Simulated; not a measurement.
Bader charge (e) of the atoms of the slab's upper half, from the top down, for a constructed model of the (111) surface of fcc Au, a layer of Cu in place of the second plane (bottom of the slab: a bare face, its two planes held).

These are PBE (plane waves to 420 eV, PAW) values and carry that method's errors.

Model: 6-atom slab, 12.0 Å thick at the start, 15x15x1 mesh, Fermi-Dirac 0.1 eV, dipole correction, 2 atoms held, the rest relaxed; held to the start's symmetry, so lower structures may exist; no spin, no spin-orbit, no U. In PBE it is, or lies within 0.01 eV a 1x1 cell of, the lowest of the 2 structures of its composition computed so far; larger cells were not tried.

| atom | depth (Å) | Bader charge (e) |
|---|---|---|
| Au6 | 0.00 | -0.17 |
| Cu5 | 2.07 | 0.33 |
| Au4 | 4.14 | -0.14 |
